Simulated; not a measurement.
Amorphous cells of 8 compositions: the gap between the highest filled and lowest empty level at the zone centre, by PBE and by a single point of HSE06 on the same geometry (PBE, scalar-relativistic without spin-orbit coupling (plane waves to 420 eV, PAW); exact exchange cut at the cells' faces). The networks come from melt-quench runs on the CHGNet potential at compositions and starting densities chosen by hand, with anions pushed apart in the CHGNet dynamics, and DFT then relaxed them. The cells are small and were quenched far faster than real films, so single cells scatter. Defect or tail levels can set these gaps. The rows are the first to finish with both values and no moments.

| cell | PBE gap x (eV) | HSE06 gap y (eV) |
|---|---|---|
| A (Ti20O42Sn, 3.71 g/cm3) | 2.39 | 3.91 |
| B (Ti20O43Al2, 3.56 g/cm3) | 2.69 | 4.21 |
| C (Ti20O43B2, 3.47 g/cm3) | 2.71 | 4.23 |
| D (Ti20O42Zr, 3.53 g/cm3) | 2.79 | 4.33 |
| E (Zr20O43B2, 5.18 g/cm3) | 3.32 | 4.86 |
| F (Zr20O43In2, 5.62 g/cm3) | 3.36 | 4.92 |
| G (Zr20O41Be, 5.24 g/cm3) | 3.52 | withheld |
| H (Zr20O42Sn, 5.49 g/cm3) | 3.68 | 5.24 |

**Question.** Fit a straight line through the 7 full rows and predict the withheld value for G (Zr20O41Be, 5.24 g/cm3).

**Answer.** Means: x = 2.991, y = 4.529. Slope = Σ(Δx Δy) / Σ(Δx²) = 1.335 / 1.29 = 1.03; the r.m.s. residual is 0.007. Prediction: 4.529 + 1.03 × (3.52 − 2.991) = 5.08. The run gave 5.04, 0.04 below the line.
